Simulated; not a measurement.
## Effect of N → Br on ZrN

Take ZrN in the rock salt structure (space group Fm-3m, No. 225; a = 4.5952 Å) as the base.

One thing is altered: full substitution N → Br, then cell and atoms are relaxed.

Level of theory: PBE, PAW, 420 eV (scalar-relativistic without spin-orbit coupling), earlier PAW set. k-mesh 14×14×14 (Γ-centred); smearing 0.05 eV (Fermi–Dirac), for the changed cell.

The volume per atom rises by 9.625 Å³, from 12.13 Å³ to 21.75 Å³ and the density decreases by 0.67 g/cm³ (7.20 g/cm³ → 6.53 g/cm³). The space group remains Fm-3m (No. 225) and the shortest interatomic distance increases by 0.494 Å to 2.792 Å. The band gap remains zero.

Whether these cells are dynamically stable was not tested. As relaxed here, ZrBr is a hypothetical phase, not in the database extracts checked. The final runs are not spin-polarised. An odd electron count without spin: ZrBr and ZrN. ZrBr has a high density of states at the Fermi level and may be magnetic at this level.
